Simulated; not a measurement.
# What uniaxial strain ε_zz = −3.00 % does to Mg2Ge

The reference is Mg$_{2}$Ge in the anti-fluorite structure (space group Fm-3m, No. 225; a = 6.4212 Å). Axes: x, y, z lie along the cube axes.

One thing is altered: uniaxial strain ε_zz = −3.00 %, all other strain components held at zero, atoms relaxed at fixed cell.

Method: plane-wave PAW DFT at the PBE level (unnamed code 420 eV), no SOC. Settings: 9×9×9 k-points, 0.05 eV Fermi–Dirac smearing.

The volume per atom decreases by 0.66 Å³ to 21.40 Å³ and the space group becomes I4/mmm (No. 139) (base: Fm-3m (No. 225)). The energy grows by 6.9 meV/atom and the pressure (mean of the normal stresses, compression positive) goes from zero to 1.6 GPa. The band gap goes from 0.17 eV to zero and the stress (xx, yy, zz, yz, xz, xy; compression positive) amounts to (0.7, 0.7, 3.4, 0.0, 0.0, 0.0) GPa (rough).

Cost of the whole job for the changed cell (relaxation, final SCF and bands): around 17 core-seconds (rough).

A case with no gap was solved on a k-mesh chosen for an insulator, which is coarse for it. Without a gap, meshes like the base's 9×9×9 leave anisotropic stresses uncertain by several tenths of a GPa, and small strain energies with them. Stability against distortions was not tested. The final runs are not spin-polarised. The zero or small gap of Mg2Ge can change with the level of theory.
